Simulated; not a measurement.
Consider a periodic stack without vacuum, fcc Cu (1 1 1) on zinc-blende BP (1 1 1) (film strained to the substrate, started from cuts of the bulks and a machine-learned relaxation; slabs B20P20 and Cu35, which can lie off the formulas): substrate slab B20P20, film Cu35, surface cells [[2, -2], [0, 2]] and [[1, -3], [2, 1]], film strained by -5.3 and -5.3 %, outermost planes B/P and Cu/Cu as cut, which need not be the usual terminations and can put a slab off its formula. Its start:

```xyz
75
Lattice="6.4324 0.0000 0.0002 -3.2162 5.5706 0.0002 -0.6695 1.1616 24.1245" Properties=species:S:1:pos:R:3 pbc="T T T"
B      3.2303     4.4057     1.0368
B      4.8495     1.6018     1.0247
B      0.0488     4.3933     0.9756
B      1.6237     1.5916     0.9409
B      3.2112     0.6814     3.6650
B      1.6090     3.4662     3.6715
B      0.0082     0.6902     3.7035
B     -1.5986     3.4706     3.6803
B      0.0001     2.5479     6.2766
B     -1.6056     5.3263     6.2740
B      3.2142     2.5448     6.2597
B      1.6036     5.3254     6.2624
B      3.2209     4.3996     8.8935
B      4.8264     1.6108     8.8939
B      0.0044     4.3969     8.8944
B      1.6137     1.6115     8.9033
B      3.2361     0.6763    11.4875
B      1.6190     3.4795    11.4769
B     -0.0024     0.6740    11.4860
B     -1.5980     3.4613    11.4979
P      0.0196     0.6816     1.6612
P     -1.5828     3.4596     1.6454
P      3.2457     0.6717     1.6220
P      1.6298     3.4672     1.6323
P      3.2183     2.5381     4.2904
P      1.6040     5.3262     4.2954
P      0.0046     2.5466     4.3088
P     -1.6025     5.3244     4.3051
P      0.0002     4.4002     6.9293
P      1.6087     1.6152     6.9333
P      3.2133     4.4002     6.9252
P      4.8216     1.6128     6.9245
P      0.0036     0.6837     9.5560
P     -1.6017     3.4666     9.5612
P      3.2226     0.6805     9.5580
P      1.6142     3.4697     9.5511
P      3.2567     2.5076    12.2122
P      1.6208     5.3231    12.1582
P      0.0306     2.5700    12.2096
P     -1.6304     5.3073    12.2031
Cu    -0.0599     3.5405    14.4501
Cu    -2.3577     4.3746    14.4258
Cu     1.7602     5.1617    14.4799
Cu    -0.5369     5.9349    14.3815
Cu     0.3812     1.1853    14.3686
Cu     4.5123     1.9695    14.3797
Cu     2.2485     2.7723    14.4025
Cu     1.7731     1.4325    16.5787
Cu    -0.5261     2.2205    16.6096
Cu     3.6158     3.0253    16.5959
Cu     1.3172     3.8150    16.6281
Cu    -0.9773     4.6162    16.6173
Cu     3.1559     5.4141    16.6214
Cu     0.8518     6.2087    16.6197
Cu     0.3984     4.8772    18.8117
Cu    -1.8954     5.6784    18.8047
Cu     2.2395     6.4693    18.8258
Cu     3.1576     1.6952    18.7928
Cu     0.8572     2.4860    18.8056
Cu    -1.4411     3.2838    18.7924
Cu     2.6963     4.0821    18.7886
Cu     2.2386     2.7556    20.9759
Cu    -0.0734     3.5512    20.9806
Cu    -2.3649     4.3502    20.9642
Cu     1.7694     5.1413    20.9858
Cu    -0.5185     5.9509    21.0044
Cu     0.4059     1.1709    21.0411
Cu     4.5412     1.9535    21.0163
Cu     0.8382     6.1984    23.2826
Cu     1.7635     1.4462    23.3098
Cu    -0.5369     2.2427    23.2885
Cu     3.6178     3.0303    23.1366
Cu     1.2913     3.7999    23.1313
Cu    -1.0040     4.6532    23.1344
Cu     3.1160     5.4120    23.1454
```

The start was prepared with a machine-learned potential, and the result is one local minimum, with the in-plane cell held and forces under 0.04 eV/Å; the film can end far from its bulk form.

Method: PBE (plane waves to 420 eV, PAW). Scalar-relativistic, without spin–orbit coupling; the runs are not spin-polarised; PBE gaps are too small against experiment. Its k-point mesh 5×5×1, Fermi–Dirac width 0.05 eV.

Problem. Predict the relaxed interface.

Solution. 
```
Property                                                                                                                Result
-------------------------------------------------------------------------------  ---------------------------------------------
interface area                                                                                                         35.8 Å²
period                                                                                                                 24.09 Å
heights between the nearest atoms of the two slabs at the two interfaces                                       2.08 and 1.75 Å
Cu–P contacts across the interfaces within 1.22 times the sum of covalent radii                                12, mean 2.58 Å
B–Cu contacts across the interfaces within 1.22 times the sum of covalent radii                                 9, mean 2.33 Å
estimate of the barrier                                                          withheld, since the two interfaces are unlike
```
